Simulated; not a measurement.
The reference is YLuO₃ in the cubic perovskite structure (space group Pm-3m, No. 221; a = 4.224 Å; a hypothetical phase, not in the database extracts checked). Lu sits on the A site at the cube corners and Y on the B site, inside the oxygen octahedra. Axes: x, y, z lie along the cube axes.

The values are results of PBEsol (PAW, spin-orbit coupling left out), not measurements.

A first run, uniaxial strain ε_zz = −2.14 %, gives secant values C11 ≈ 370 GPa and C12 ≈ 46 GPa from its stress. A second run applies biaxial strain −1.38 %, plane normal [001], relaxed out of plane.

What does linear elasticity predict for −ε⊥/ε∥ in the second run, and what does the run give?

Linear elasticity: 2 C12/C11 = 0.25. The run gives 0.28; any difference comes from nonlinear terms at these strains and numerical noise.

Stability against distortions was not tested. Many cubic perovskites are stable only at high temperature; tilts and polar distortions were not tested.
